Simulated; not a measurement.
**Polytypes of GaP**

Each stacking of close-packed layers was relaxed in full (another structure type may lie lower); h and c name layers with hexagonal and cubic neighbours, and n counts the layers along c. The k-point meshes leave errors of the order of half a meV per atom in these differences.

Values marked by level come from PBE (plane waves to 420 eV, PAW); HSE06 (plane waves to 420 eV, PAW). Geometries and values that name no level are of the first. Spin–orbit coupling is left out; PBE gaps are too small against experiment. HSE06 ran on meshes of its own (6×6×3); its edges and gaps are taken over the mesh and over extra points off it, mostly where PBE has its edges.

```csv
"polytype (h, c layers)",hexagonality (%),space group,a (Å),c/(n a),"E − E(3C), PBE (meV/atom)",PBE gap (eV),HSE06 gap (eV)
21R (hccchcc),29,R3m,3.890,0.8186,+2.3,–,–
10H (hcccccchhh),40,P3m1,3.889,0.8194,+3.7,–,–
15R (hcchc),40,R3m,3.888,0.8194,+3.3,–,–
10H (hcccchhcch),40,P3m1,3.889,0.8194,+3.5,–,–
9H (hccchhchc),44,P3m1,3.888,0.8197,+3.8,–,–
9H (hcchhcchc),44,P3m1,3.888,0.8197,+3.8,–,–
2H (hh),100,P6_3mc,3.882,0.8238,…,–,2.08
```

### Question
Some entries are withheld; supply them.

### Answer

- 2H (hh), E − E(3C), PBE (meV/atom): +9.4
